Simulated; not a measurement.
Mg$_{2}$Si under load (space group I4/mmm), the program with r2SCAN with spin-orbit coupling, rigid bands. Condition of this run: uniaxial stress zz = -2 GPa (compression positive) (the target of the relaxation). Band gap 0.39 eV, N_c = 8.99e18 cm⁻³ and N_v = 2.59e19 cm⁻³ at 300 K, conductivity masses along y (a = (0.00, 3.16, 3.22) Å; b = (3.16, 0.00, 3.22) Å; c = (3.16, 3.16, 0.00) Å) of 0.330 mₑ (electrons) and 0.363 mₑ (holes). Take k_BT = 0.02585 eV.

Problem. What built-in voltage has an abrupt junction with N_A = 1e17 and N_D = 1e17 cm⁻³, all dopants ionised?

Solution. V_bi = E_g/e − (k_BT/e) ln(N_c N_v/(N_A N_D)) = 0.39 − 0.02585 × 10.06 = 0.13 V, for the computed gap.

Problem. A film of it is 8 nm thick, with its normal along the direction named. Estimate the confinement energies in an infinite well.

Solution. ħ²π²/(2m t²) = 0.376 eV·nm²/(m/mₑ × t²) gives 17.8 meV for electrons and 16.2 meV for holes, so the gap would widen to about 0.42 eV. Finite barriers and nonparabolic bands lower this, and with several valleys or bands the heaviest mass along the normal sets the lowest level, not this average.

Problem. What thermal injection velocity √(2k_BT/πm) limits a ballistic channel along the direction named?

Solution. 9.37e6 cm/s for electrons and 8.93e6 cm/s for holes, a ratio of √(m_h/m_e) = 1.05, for dilute carriers.

Rigid bands with the computed gap; masses take one relaxation time for all states.
